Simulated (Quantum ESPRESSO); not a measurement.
Output of a Quantum ESPRESSO run (abridged):

```
     Message from routine setup:
     using ibrav=0 with symmetry is DISCOURAGED, use correct ibrav instead
     G-vector sticks info
     --------------------
     sticks:   dense  smooth     PW     G-vecs:    dense   smooth      PW
     Sum         685     349    121                11935     4279     869

     bravais-lattice index     =            0
     lattice parameter (alat)  =       5.5911  a.u.
     unit-cell volume          =     123.5891 (a.u.)^3
     number of atoms/cell      =            1
     number of atomic types    =            1
     number of electrons       =        11.00
     number of Kohn-Sham states=           10
     kinetic-energy cutoff     =      40.0000  Ry
     charge density cutoff     =     320.0000  Ry
     scf convergence threshold =      1.0E-11
     mixing beta               =       0.7000
     number of iterations used =            8  plain     mixing
     Exchange-correlation= SLA  PW   PBE  PBE
                           (   1   4   3   4   0   0   0)

     crystal axes: (cart. coord. in units of alat)
               a(1) = (   0.000000   0.707107   0.707107 )
               a(2) = (   0.707107   0.000000   0.707107 )
               a(3) = (   0.707107   0.707107   0.000000 )

     reciprocal axes: (cart. coord. in units 2 pi/alat)
               b(1) = ( -0.707107  0.707107  0.707107 )
               b(2) = (  0.707107 -0.707107  0.707107 )
               b(3) = (  0.707107  0.707107 -0.707107 )

     ./au_pbe_v1.uspp.F.UPF
     Pseudo is Ultrasoft + core correction, Zval = 11.0
     Using radial grid of  985 points,  7 beta functions with:
     Q(r) pseudized with  6 coefficients,  rinner =    1.900   1.900   1.900
                                                       1.900   1.900   1.900
                                                       1.900

     atomic species   valence    mass     pseudopotential
     Au               11.00   196.96660     Au( 1.00)

     48 Sym. Ops., with inversion, found

   Cartesian axes

     site n.     atom                  positions (alat units)
         1        Au     tau(   1) = (   0.0000000   0.0000000   0.0000000  )

     number of k points=   195  Fermi-Dirac smearing, width (Ry)=  0.0073

     Number of k-points >= 100: set verbosity='high' to print them.

     Dense  grid:    11935 G-vectors     FFT dimensions: (  32,  32,  32)

     Smooth grid:     4279 G-vectors     FFT dimensions: (  24,  24,  24)

     Initial potential from superposition of free atoms

     starting charge      10.9999, renormalised to      11.0000

     Self-consistent Calculation

     iteration #  1     ecut=    40.00 Ry     beta= 0.70
     Davidson diagonalization with overlap
     ethr =  1.00E-02,  avg # of iterations =  4.7

     Threshold (ethr) on eigenvalues was too large:
     Diagonalizing with lowered threshold

     Davidson diagonalization with overlap
     ethr =  5.82E-04,  avg # of iterations =  1.1

     total energy              =    -114.96355611 Ry
     estimated scf accuracy    <       0.06349393 Ry

     iteration #  2     ecut=    40.00 Ry     beta= 0.70
     Davidson diagonalization with overlap
     ethr =  5.77E-04,  avg # of iterations =  2.1

     total energy              =    -114.98145859 Ry
     estimated scf accuracy    <       0.03353417 Ry

     iteration #  3     ecut=    40.00 Ry     beta= 0.70
     Davidson diagonalization with overlap
     ethr =  3.05E-04,  avg # of iterations =  1.9

     total energy              =    -114.98832259 Ry
     estimated scf accuracy    <       0.00007872 Ry

   [... 3 blocks of this kind left out ...]

     iteration #  7     ecut=    40.00 Ry     beta= 0.70
     Davidson diagonalization with overlap
     ethr =  3.47E-11,  avg # of iterations =  4.9

     total energy              =    -114.98842820 Ry
     estimated scf accuracy    <          3.2E-09 Ry

     iteration #  8     ecut=    40.00 Ry     beta= 0.70
     Davidson diagonalization with overlap
     ethr =  2.91E-11,  avg # of iterations =  1.9

     End of self-consistent calculation

     Number of k-points >= 100: set verbosity='high' to print the bands.

     the Fermi energy is    14.0133 ev

!    total energy              =    -114.98842820 Ry
     estimated scf accuracy    <          3.7E-12 Ry
     smearing contrib. (-TS)   =      -0.00066373 Ry
     internal energy E=F+TS    =    -114.98776447 Ry

     The total energy is F=E-TS. E is the sum of the following terms:
     one-electron contribution =       8.27100787 Ry
     hartree contribution      =       9.12564286 Ry
     xc contribution           =     -62.22301176 Ry
     ewald contribution        =     -70.16140344 Ry

     convergence has been achieved in   8 iterations

     Forces acting on atoms (cartesian axes, Ry/au):

     atom    1 type  1   force =     0.00000000    0.00000000    0.00000000

     Total force =     0.000000     Total SCF correction =     0.000000

          total   stress  (Ry/bohr**3)                   (kbar)     P=      -28.39
  -0.00019301   0.00000000   0.00000000          -28.39        0.00        0.00
   0.00000000  -0.00019301  -0.00000000            0.00      -28.39       -0.00
   0.00000000   0.00000000  -0.00019301            0.00        0.00      -28.39

   JOB DONE.
```

Q: What input produced this log?

A: Other spellings and defaults could give the same log, and not every line can be read from it. The input that was run (DFT, PBE, plane waves, GBRV 1.5 ultrasoft (PBE) pseudopotentials):

```fortran
&control
    calculation = 'scf'
    outdir = './work'
    pseudo_dir = './'
    tprnfor = .true.
    tstress = .true.
/
&system
    ibrav = 0
    celldm(1) = 5.5911144226
    nat = 1
    ntyp = 1
    ecutwfc = 40
    ecutrho = 320
    occupations = 'smearing'
    smearing = 'fd'
    degauss = 0.0073499
/
&electrons
    conv_thr = 1.0e-11
    mixing_beta = 0.7
/
ATOMIC_SPECIES
Au   196.9666  au_pbe_v1.uspp.F.UPF
ATOMIC_POSITIONS alat
Au    0.0000000000    0.0000000000    0.0000000000
K_POINTS automatic
18 18 18  0 0 0
CELL_PARAMETERS alat
   0.0000000000     0.7071067812     0.7071067812
   0.7071067812     0.0000000000     0.7071067812
   0.7071067812     0.7071067812     0.0000000000
```

The starting cell comes from a database of computed structures (which also holds hypothetical and non-ambient phases and stackings), without a prior relaxation at this level. Its lattice was rescaled by a random factor within 2.5 % of one.
